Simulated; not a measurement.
Take HgS in the zinc blende structure (space group F-43m, No. 216; a = 5.992 Å) as the base. Axes: x, y, z lie along the cube axes.

Method: plane-wave PAW DFT at the PBE level (unnamed code 420 eV), no spin-orbit coupling.

Base values:

* **Shortest interatomic distance**: 2.595 Å
* **Pressure**: 0.0 GPa

Modification: the cell is stretched by 1.66 % along y with no lateral relaxation; the atoms relax in the strained cell.

Problem. How does this affect the energy relative to the base, shortest interatomic distance and pressure?

Solution. The energy rises by 1.4 meV/atom; the shortest interatomic distance goes up by 0.014 Å (2.595 Å → 2.609 Å); the pressure (mean of the normal stresses, compression positive) goes from zero to -0.8 GPa.

A case with no gap was solved on a k-mesh chosen for an insulator, which is coarse for it. Whether these cells are dynamically stable was not tested. All final runs are without spin polarisation.
